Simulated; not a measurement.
## A computed series for HgSe: response to strain

Consider HgSe in the zinc blende structure (space group F-43m, No. 216; a = 6.0630 Å).

Strains are applied to the cell and any free atomic positions relax.

All numbers come from LDA, no SOC.

Candidates:
(a) isotropic strain +2.50 %
(b) isotropic strain +1.00 %
(c) isotropic strain +0.50 %

Notes on the quantities. energy relative to the base: free energy F.

**Question.** Order them by energy relative to the base, highest first.

**Answer.** (a) isotropic strain +2.50 % (+26 meV/atom), (b) isotropic strain +1.00 % (+4.3 meV/atom), (c) isotropic strain +0.50 % (+1.1 meV/atom)

The mesh was chosen for an insulator and is coarse for the gapless case. Stability against distortions was not tested. All final runs are without spin polarisation.
